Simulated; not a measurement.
# Response to strain in PbF2

Base system: PbF2 in the fluorite structure (space group Fm-3m, No. 225; a = 5.899 Å). Axes: x, y, z lie along the cube axes.

Strains are applied to the cell and any free atomic positions relax; under biaxial strain the out-of-plane vector relaxes too.

Computed with PBEsol/PAW, no spin-orbit coupling.

Notes on the quantities. energy relative to the base: free energy F.

```tsv
biaxial strain, plane normal [001], relaxed out of plane (%)	energy relative to the base (meV/atom)
0	0.0
0.5	0.3
1	1.2
1.5	?
2	4.7
2.5	7.3
3	10.5
```

Question: Fit ΔE = Aε² + Bε³ (ε in %) to the rows shown and predict the withheld row.

Answer: Least squares on the printed values gives A = 1.19 and B = -0.0086 meV/atom (largest residual 0.0 meV/atom); this predicts 2.7 meV/atom, and the run gives 2.6 meV/atom, in agreement.

Stability against distortions was not tested.
